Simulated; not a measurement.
Consider this model of liquid or glassy (it is in mid-quench) Si36O75H6. The frame is taken from the quench, at a set temperature of 2320 K (mean kinetic temperature of the ramp that ends there 2385 K), run with the CHGNet potential and a short-range wall. O atoms were pushed apart under 1.9 Å during the dynamics, to hinder bonds among them. The volume is set by the preparation, not predicted. It is a model cell: composition and starting density were chosen by hand, and all elements were melted together. The stretch lasted under a few ps.

```xyz
117
Lattice="11.8082 0.0000 0.0000 0.0000 11.8082 0.0000 0.0000 0.0000 11.8082" Properties=species:S:1:pos:R:3 pbc="T T T"
Si     0.6089     9.3789    11.1076
Si     6.7125     9.4741     1.7052
Si    11.1163    11.5661     0.4883
Si     5.2354     2.2926    10.9361
Si     3.5101     9.6105     5.6730
Si     8.3093     3.5411     2.0834
Si    11.6387     3.3465     4.3075
Si     5.9321    11.2524    11.0869
Si     7.3770     7.9457     7.1993
Si    11.1859    11.1455     3.2988
Si     7.3215    10.9538     8.1990
Si     8.3044     5.9817     3.9436
Si     0.5135     5.3550     5.1517
Si     9.8574     6.1627     6.6799
Si     5.6677     6.3109     4.9306
Si     5.2355     3.9583     1.9225
Si     2.6461     7.1845     4.1179
Si     5.6957     1.0870     6.8239
Si     2.6795     8.4779     1.6269
Si    10.3514     7.2426    11.6949
Si     4.9016     5.8330     9.5909
Si     3.3730    10.3328     9.5618
Si     9.4167     8.5763     2.6742
Si    10.8817     4.2476    11.5885
Si     2.8737     0.2509     7.4081
Si     9.9515     3.6801     8.4769
Si     4.7159     1.5349     3.7370
Si     0.3900     0.6048     5.5027
Si     6.8919     3.2634     8.8477
Si     1.1971     2.4334     0.0765
Si     2.7901     3.7324     9.6143
Si     4.4370     8.0733     7.8011
Si     9.9654     0.8645     7.3053
Si     9.3429     1.6657     4.3889
Si     4.9617     6.9418     0.6839
Si     4.7841    10.5609     3.0713
O      8.7526     7.3810     3.4673
O      2.6228    11.7610     8.9727
O      3.3651     5.2640    10.1182
O     10.6106     4.1828     9.9417
O      3.2306     1.1464     3.9935
O      6.4446     2.2576     7.6147
O     10.0498     8.1891     1.4530
O      3.8573     6.7117     8.4511
O      5.0910     3.1153     3.4023
O      4.6710     3.1713     0.4468
O      4.3486     7.1226     4.2284
O      3.4626     7.6862     0.3153
O     10.1333     4.6979     7.3431
O      8.6365     0.1005     8.2383
O     11.1927     8.3503    10.8928
O      8.9162     5.5659     5.3176
O      6.6635     5.9141     3.7235
O      8.8180     6.6576    11.2890
O      8.2061     9.4646     1.9838
O      1.9983     9.6072    10.3227
O      6.2248    11.3516     7.1386
O      5.4199     1.3706     5.2534
O      1.4616     8.7881     0.7497
O      4.3813     8.6077     6.2430
O      6.1593     7.7007     8.2935
O     10.3710     2.1803     8.1305
O      6.6091    11.1015     9.6758
O      8.7095     4.8281     2.9435
O      2.9538    10.5873     6.6844
O      5.7126     0.9378    11.6219
O     10.9004     0.0139     6.4225
O      1.9838     5.7582     4.8823
O     11.3557     6.4416     6.1262
O     11.4179    10.6022    11.0924
O     10.1717     3.0181     4.2646
O      2.3601     8.7246     4.8105
O      6.6470    10.1997     0.2079
O     11.2538     5.8275     0.2974
O      8.3428     1.9997     2.9787
O      5.6018     6.4148    11.0154
O      2.5309     1.9626     0.8330
O      8.7381     7.2581     7.4036
O      5.1764     5.1955     6.0389
O      9.7891     0.1169     3.9036
O      9.7476     3.3603     0.6667
O      9.0138     1.1376     6.0222
O      0.0698     1.2876     0.0445
O      6.0185     7.9887     1.2636
O      1.5739     3.1217    10.2928
O      6.0727     9.5677     3.1035
O      0.3812     3.8636     5.8537
O      3.9422     9.4184     8.4821
O     11.5937     4.8672     3.7408
O      1.5357     0.8462     6.5220
O      3.3886     9.8708     2.3164
O     10.3404     9.6222     3.5892
O      2.2796     7.0905     2.6592
O      0.4354     1.7664     4.0518
O      4.1611    10.9608    10.7737
O      2.2542     3.5887     8.0227
O      5.2439     0.2493     2.9421
O      4.3181    10.5925     4.6698
O      4.3729     2.8894     9.5030
O      4.7241     5.5090     1.7145
O      6.8940     2.9265    10.5069
O      8.3700     3.8234     8.7872
O      6.8003     7.1718     5.9376
O      6.7140     3.9316     1.4025
O      0.2939     3.5556     0.6022
O      0.3145    11.2487     2.0216
O      7.7669     9.5664     7.2944
O      9.6799     0.0193     0.8176
O      4.2255     1.1703     7.6500
O      0.4972    11.2507     4.5586
O      6.1336     4.8660     9.1536
H      7.9442     6.3424    11.7605
H      9.0584    11.5544     1.5864
H      5.8109     4.5089     6.2826
H      1.3908     2.9656     8.2549
H      2.3966     1.4161     3.8800
H      3.1666     2.8053     0.7858
```

Computed with PBE, scalar-relativistic without spin-orbit coupling (plane waves to 420 eV, PAW). Sampling: the zone centre alone; Fermi-Dirac width 0.1 eV; no spin polarisation.

Q: What static pressure (without the ions' kinetic part) does the frame have on this sampling and cutoff?

A: 1.77 GPa

Q: Give the DFT forces beside those of the CHGNet potential, and the mean absolute difference of the components.

A: 
```
atom     Fx     Fy      Fz  Fx CHGNet  Fy CHGNet  Fz CHGNet
----  -----  -----  ------  ---------  ---------  ---------
Si1    4.27  -2.31    2.16       4.52      -2.27       2.19
Si2   -0.35  -4.01   -4.92      -0.56      -3.91      -4.69
Si3    7.39   4.21    1.22       7.54       4.33       1.00
Si4    1.96   5.31   -1.09       2.25       5.25      -1.06
Si5   -4.60   3.98   -8.29      -4.39       3.92      -7.97
Si6    0.70  -1.33   -2.51       0.83      -1.64      -2.62
Si7    4.08  -1.24    1.76       3.94      -1.32       1.67
Si8   -4.19  -0.51   -1.20      -4.27      -0.67      -1.09
Si9   -2.82   2.45    0.78      -2.80       2.37       0.49
Si10  -1.95  -3.07    4.21      -1.93      -2.93       4.15
Si11   2.51  -1.61   -0.85       2.47      -1.41      -0.95
Si12  -1.77  -0.88   -0.06      -1.80      -0.92       0.03
Si13  -2.91   1.04    2.74      -3.19       1.01       2.61
Si14  -3.15  -1.14   -2.04      -3.05      -1.00      -1.87
Si15  -0.37   1.90    1.33      -0.27       2.00       1.44
Si16  -0.99   0.25   -1.90      -1.26       0.29      -1.73
Si17   2.82   0.29    6.52       2.76       0.12       6.39
Si18  -2.83  -0.82   -0.37      -2.84      -1.14      -0.43
Si19   1.76  -1.38   -0.60       1.59      -1.52      -0.40
Si20  -1.78  -1.95    4.53      -1.88      -1.61       4.31
Si21  -1.18  -0.38    0.75      -1.10      -0.53       1.06
Si22  -5.80   2.88    3.37      -5.89       2.85       3.28
Si23  -2.46   4.75    6.72      -2.55       4.97       6.81
Si24  -2.02   0.67    1.62      -1.55       0.08       1.64
Si25  -0.58   0.65   -0.74      -0.47       0.48      -0.57
Si26  -1.41   0.24    4.67      -1.40       0.57       4.42
Si27   1.05   1.00    3.22       1.30       0.91       3.28
Si28  -0.57   2.03    0.72      -1.19       1.54       0.20
Si29  -1.54   2.77    3.18      -1.20       2.80       3.21
Si30   0.38  -2.23   -2.60       0.33      -2.02      -2.40
Si31   5.21   2.50   -3.39       5.17       2.66      -3.69
Si32   4.16  -1.79    0.72       3.79      -1.76       0.29
Si33  -6.36  -0.19    1.89      -6.25      -0.41       1.73
Si34  -2.34  -3.12   -0.75      -1.84      -2.85      -0.07
Si35  -1.22  -1.95   -1.53      -1.12      -1.75      -1.34
Si36  -4.13  -2.37    4.00      -3.73      -2.46       3.67
O37    0.60   1.73    0.34       0.61       1.71       0.35
O38   -0.42  -1.74    0.10      -0.64      -1.85       0.16
O39    0.11  -2.98   -0.06       0.11      -3.19       0.27
O40    0.71  -0.45    0.26       0.76      -0.43       0.25
O41    2.84  -1.34    0.69       3.34      -1.57       0.68
O42    1.63   1.80    1.03       1.64       1.90       1.07
O43    6.32  -5.18  -11.03       6.46      -5.62     -11.36
O44    1.22   0.78   -0.43       1.49       0.97      -0.70
O45   -0.64   0.33   -2.56      -0.57       0.20      -2.58
O46   -0.70   0.24    0.96      -1.11       0.15       0.85
O47    0.37  -1.79    0.77       0.39      -1.68       0.83
O48    2.85  -0.50    2.73       3.35      -0.90       2.70
O49    0.67   2.36   -1.19       0.53       2.24      -0.98
O50    2.55   0.66   -0.24       2.66       0.60      -0.08
O51   -0.34  -2.38   -1.31      -0.34      -2.48      -1.02
O52    1.74   0.49    3.35       1.70       0.65       3.42
O53   -0.28  -0.35    0.57      -0.30      -0.38       0.64
O54    0.01   0.39    0.35       0.11       0.50       0.42
O55    2.59   0.98    0.94       2.66       1.02       0.92
O56    0.04   0.07   -1.75       0.19       0.22      -2.05
O57   -1.75   2.85   -1.60      -1.96       3.00      -1.71
O58    0.91   0.40   -0.06       0.96       0.45       0.18
O59   -5.32   2.34   -1.98      -5.82       2.47      -1.77
O60    5.85  -7.55    5.66       5.97      -7.51       5.56
O61   -2.11   1.28   -0.34      -2.29       1.32      -0.30
O62    1.29  -1.09   -0.19       1.20      -1.13      -0.06
O63    1.26  -0.50   -1.77       1.28      -0.50      -1.71
O64    0.95  -1.63   -1.84       0.81      -1.64      -1.92
O65   -2.23   3.39    2.52      -2.01       3.25       2.44
O66    0.21  -1.18    0.47       0.11      -1.07       0.23
O67    4.36  -0.82    0.15       4.72      -0.86       0.19
O68    2.88   3.47   -0.75       3.14       3.67      -0.68
O69    1.24   0.41   -1.35       1.44       0.47      -1.55
O70   -0.06   1.41   -0.24      -0.16       1.44      -0.19
O71   -4.90  -1.13    0.87      -4.83      -1.63       0.87
O72   -0.17  -1.70   -0.18      -0.30      -1.77      -0.08
O73   -0.46   0.38    2.05      -0.52       0.50       2.00
O74   -1.81   1.47   -1.75      -1.76       1.62      -1.68
O75   -0.32   2.18    0.13      -0.64       2.37      -0.07
O76   -1.27   0.69    0.33      -1.29       0.75       0.35
O77    0.67   1.75    0.28       0.42       1.77       0.05
O78    6.49  -3.58    0.33       6.52      -3.73       0.45
O79   -0.55   0.05   -1.03      -0.65       0.06      -1.02
O80    1.65   1.73   -1.35       1.60       1.76      -1.78
O81   -3.48   1.18    1.93      -3.91       1.41       1.88
O82   -2.29   3.92   -3.82      -2.50       4.31      -3.90
O83   -1.08  -3.77   -0.22      -1.04      -4.26      -0.26
O84    0.63   0.24    0.31       0.54       0.18       0.15
O85   -2.64  -2.90    4.48      -2.47      -3.02       4.72
O86   -2.31   2.00    1.97      -2.53       2.05       2.02
O87    0.22  -0.59   -1.51       0.26      -0.67      -1.57
O88    1.38  -1.35    0.19       1.30      -1.21       0.21
O89    1.10   0.88   -1.08       1.26       0.78      -1.02
O90    2.67   1.03    2.30       2.78       1.18       2.28
O91    1.40  -0.84   -0.64       1.35      -0.99      -0.53
O92    0.77   0.13   -1.28       0.83      -0.07      -1.31
O93   -0.87   2.41   -5.28      -0.84       2.56      -5.49
O94    0.23   1.29    2.19       0.09       1.63       2.35
O95    4.18  -0.34    1.48       4.45      -0.27       1.61
O96   -2.37  -1.60    1.45      -2.25      -1.67       1.64
O97    1.62   1.16   -2.97       1.79       1.46      -3.07
O98    0.39  -0.74   -1.26       0.18      -0.86      -1.15
O99   -0.69  -1.55    3.78      -0.71      -1.42       4.06
O100  -0.17   0.91   -0.46      -0.25       1.21      -0.62
O101  -3.44  -2.61   -1.18      -3.84      -2.73      -1.10
O102   0.77  -0.68   -1.26       0.91      -0.81      -1.51
O103  -1.87   0.01   -3.17      -1.99       0.16      -3.29
O104   6.18  -1.21    1.28       6.37      -1.29       1.48
O105   0.12   3.22    1.06       0.27       3.77       0.91
O106  -2.24   0.39   -3.44      -2.35       0.44      -3.31
O107  -0.37  -0.27    1.55      -0.44      -0.39       1.63
O108  -6.07  -0.02    2.60      -5.97      -0.14       2.57
O109  -0.28  -1.08   -2.60      -0.26      -1.07      -2.81
O110   0.06  -4.58   -4.10       0.22      -4.30      -3.80
O111  -0.63  -0.94   -2.23      -0.94      -0.86      -2.42
H112   2.54   1.16   -1.15       2.39       1.05      -0.93
H113   1.38   0.53   -1.74       1.30       0.46      -1.52
H114   0.04  -0.02    0.03       0.20      -0.19       0.10
H115   2.83   2.24   -1.35       2.76       2.19      -1.53
H116  -5.07   1.97   -0.98      -5.89       2.25      -0.99
H117  -0.28  -1.98   -0.04       0.01      -2.05      -0.07
```
(forces in eV/Å)
Mean absolute difference 0.151 eV/Å against an r.m.s. DFT component of 2.45 eV/Å.
